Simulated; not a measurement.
Base system: AlP in the zinc blende structure (space group F-43m, No. 216; a = 5.508 Å).

The other end (x = 1) is BP in the zinc blende structure (space group F-43m, No. 216): 11.76 Å³/atom, gap 1.25 eV.

Method: DFT with PBE, PAW potentials and a 420 eV plane-wave cutoff, no spin-orbit coupling.

Before the change:

```
Item               Result
---------------  --------
Volume per atom  20.88 Å³
```

The change: a fraction x = 0.5 of the Al sites is given to B, ordered in a cell of 4 atoms (starting symmetry R3m) and fully relaxed.

Starting cell:

```yaml
crystal:
  lattice:
    - [-2.53671, 2.53671, 0.00000]
    - [-2.53671, 0.00000, -2.53671]
    - [-5.07343, -2.53671, 2.53671]
  atoms:
    - { symbol: P, position: [0.37500, 0.37500, 0.87500] }
    - { symbol: P, position: [0.87500, 0.87500, 0.37500] }
    - { symbol: B, position: [0.00000, 0.00000, 0.00000] }
    - { symbol: Al, position: [0.50000, 0.50000, 0.50000] }
```

Task: Estimate the effect on the mixing energy.

Result: The mixing energy amounts to +0.302 eV/atom.

Task: What does the calculation give for the mean first-shell distances after the change?

Result: The mean first-shell distances comes out as Al–P 2.302 Å (end compound 2.385 Å), B–P 2.094 Å (end compound 1.970 Å).

Task: What happens to the volume per atom?

Result: The volume per atom falls by 4.69 Å³ (20.88 Å³ → 16.19 Å³).

Each cell is one ordered arrangement of few atoms, which overstates ordering effects compared with a random alloy. Whether these cells are dynamically stable was not tested.
